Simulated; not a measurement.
V_Nb in NbAs (I4_1md) (start: the Nb site; 72-site cell, 4×4×3 shifted sampling), Nb-rich (Δμ(Nb) = 0.00 eV; only phases computed here count, gases as isolated molecules at 0 K). Computed with PBE, PAW (plane waves to 420 eV). In charge state 0 (not spin-polarised) the formation energy is 3.43 eV. The crystal has 2.82 × 10^22 Nb sites per cm³.

**Question.** Estimate the equilibrium concentration at 1100 K in the dilute limit, leaving out vibrational entropy and degeneracy.

**Answer.** kT = 0.0948 eV; c = N exp(−E_f / kT) = 2.82 × 10^22 × exp(−36.2) ≈ 5 × 10^6 cm^-3. An error of 0.2 eV in E_f moves this by a factor of 8.
